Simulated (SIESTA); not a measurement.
A self-consistent single point of TiO2 (Pbca, 24 atoms in the cell) with SIESTA.

Method: GGA PBE, numerical atomic orbitals DZP, PseudoDojo PBE standard norm-conserving potentials (rewritten from UPF to PSML) in SIESTA 5.4.2.

```yaml
crystal:
  lattice:
    - [5.09763, 0.00000, 0.00000]
    - [0.00000, 9.10226, 0.00000]
    - [0.00000, 0.00000, 5.40453]
  atoms:
    - { symbol: Ti, position: [0.13791, 0.37103, 0.40258] }
    - { symbol: Ti, position: [0.86209, 0.62897, 0.59742] }
    - { symbol: Ti, position: [0.36209, 0.62897, 0.90258] }
    - { symbol: Ti, position: [0.63791, 0.37103, 0.09742] }
    - { symbol: Ti, position: [0.63791, 0.12897, 0.59742] }
    - { symbol: Ti, position: [0.36209, 0.87103, 0.40258] }
    - { symbol: Ti, position: [0.86209, 0.87103, 0.09742] }
    - { symbol: Ti, position: [0.13791, 0.12897, 0.90258] }
    - { symbol: O, position: [0.46471, 0.26971, 0.38999] }
    - { symbol: O, position: [0.53529, 0.73029, 0.61001] }
    - { symbol: O, position: [0.03529, 0.73029, 0.88999] }
    - { symbol: O, position: [0.96471, 0.26971, 0.11001] }
    - { symbol: O, position: [0.96471, 0.23029, 0.61001] }
    - { symbol: O, position: [0.03529, 0.76971, 0.38999] }
    - { symbol: O, position: [0.53529, 0.76971, 0.11001] }
    - { symbol: O, position: [0.46471, 0.23029, 0.88999] }
    - { symbol: O, position: [0.81663, 0.01048, 0.85119] }
    - { symbol: O, position: [0.18337, 0.98952, 0.14881] }
    - { symbol: O, position: [0.68337, 0.98952, 0.35119] }
    - { symbol: O, position: [0.31663, 0.01048, 0.64881] }
    - { symbol: O, position: [0.31663, 0.48952, 0.14881] }
    - { symbol: O, position: [0.68337, 0.51048, 0.85119] }
    - { symbol: O, position: [0.18337, 0.51048, 0.64881] }
    - { symbol: O, position: [0.81663, 0.48952, 0.35119] }
```

Reference input (self-consistent single point, DFT, GGA PBE, numerical atomic orbitals DZP, PseudoDojo PBE standard norm-conserving potentials (rewritten from UPF to PSML)): XC.functional = GGA; XC.authors = PBE; potentials = PseudoDojo PBE standard; PAO.BasisSize = DZP; PAO.EnergyShift = 0.005 Ry; MeshCutoff = 350 Ry; kgrid.MonkhorstPack = 5 3 5; OccupationFunction = MP; OccupationMPOrder = 0; ElectronicTemperature = 580.23 K; MaxSCFIterations = 150; SCF.Mixer.Method = Pulay. This run's input differs from it in these lines:

```diff
@@ -48,2 +48,3 @@
 PAO.EnergyShift              0.005 Ry
+PAO.SplitNorm                0.3
 MeshCutoff                   350 Ry
```

Log, with long lists cut:

```
        iscf     Eharris(eV)        E_KS(eV)     FreeEng(eV)     dDmax    Ef(eV) dHmax(eV)
   scf:    1   -19842.293080   -20067.656024   -20067.656024  1.947414 -9.466479 13.388314
   scf:    2   -20185.035269   -20138.488770   -20138.488770  0.138398 -6.898253  5.472385
   scf:    3   -20140.277436   -20148.062089   -20148.062089  0.117392 -6.718501  1.908399
   scf:    4   -20146.182113   -20149.113266   -20149.113266  0.057246 -6.226374  1.542883
   scf:    5   -20150.232497   -20149.762870   -20149.762870  0.014002 -6.415862  0.728833
   scf:    6   -20149.395247   -20149.822859   -20149.822859  0.023334 -6.701584  0.594340
   scf:    7   -20149.893269   -20149.942454   -20149.942454  0.016891 -6.520672  0.163076
   scf:    8   -20149.956020   -20149.952087   -20149.952087  0.003270 -6.546711  0.045628
   scf:    9   -20149.953159   -20149.952815   -20149.952815  0.001002 -6.554713  0.009529
   scf:   10   -20149.952849   -20149.952833   -20149.952833  0.000044 -6.554872  0.007586
   scf:   11   -20149.952823   -20149.952848   -20149.952848  0.000214 -6.557522  0.004275
   scf:   12   -20149.952855   -20149.952852   -20149.952852  0.000031 -6.557175  0.002790
   scf:   13   -20149.952855   -20149.952855   -20149.952855  0.000058 -6.556527  0.000003
SCF Convergence by DM+H criterion
max |DM_out - DM_in|         :     0.0000576341
max |H_out - H_in|      (eV) :     0.0000032309
SCF cycle converged after 13 iterations

Using DM_out to compute the final energy and forces

siesta: E_KS(eV) =           -20149.9529

siesta: E_KS - E_eggbox =    -20149.9529

siesta: Atomic forces (eV/Ang):
     1    0.079219   -0.201624    0.107785
     2   -0.079219    0.201624   -0.107785
     3   -0.079219    0.201624    0.107785
   [... 21 lines left out ...]
   Tot    0.000000    0.000000   -0.000000
   Max    0.202665
   Res    0.125291    sqrt( Sum f_i^2 / 3N )
   Max    0.202665    constrained

Stress tensor Voigt[x,y,z,yz,xz,xy] (kbar):     -119.04     -116.29     -118.98       -0.00       -0.00        0.00
(Free)E + p*V (eV/cell)   -20131.4673
Target enthalpy (eV/cell)   -20149.9529

   [... lines left out ...]
siesta: FreeEng =    -20149.952855
siesta: Cell volume =        250.769791 Ang**3
siesta:         118.10501437        119.10390045  kBar
   [... lines left out ...]
    13    -0.706890    6.706890  O
    14    -0.706890    6.706890  O
    15    -0.706890    6.706890  O
    16    -0.706890    6.706890  O
    17    -0.680644    6.680644  O
    18    -0.680644    6.680644  O
    19    -0.680644    6.680644  O
    20    -0.680644    6.680644  O
    21    -0.680644    6.680644  O
    22    -0.680644    6.680644  O
    23    -0.680644    6.680644  O
    24    -0.680644    6.680644  O
 Total    -0.000000
```

The run converged in 13 iterations. Against the reference run the free energy falls by 11.4 meV/atom, the pressure goes from 13.37 to 11.81 GPa, the largest force goes from 0.387 to 0.277 eV/Å and the gap on the mesh goes from 2.184 to 2.170 eV.

The starting cell comes from a database of computed structures (which also holds hypothetical and non-ambient phases and stackings), without a prior relaxation at this level. Its lattice was rescaled by a random factor within 2.5 % of one. Values carry the incompleteness of an atom-centred basis. With a pressure of about 12 GPa the cell is away from its equilibrium volume at this level.

Cost on one core of a shared machine: roughly 2 min.
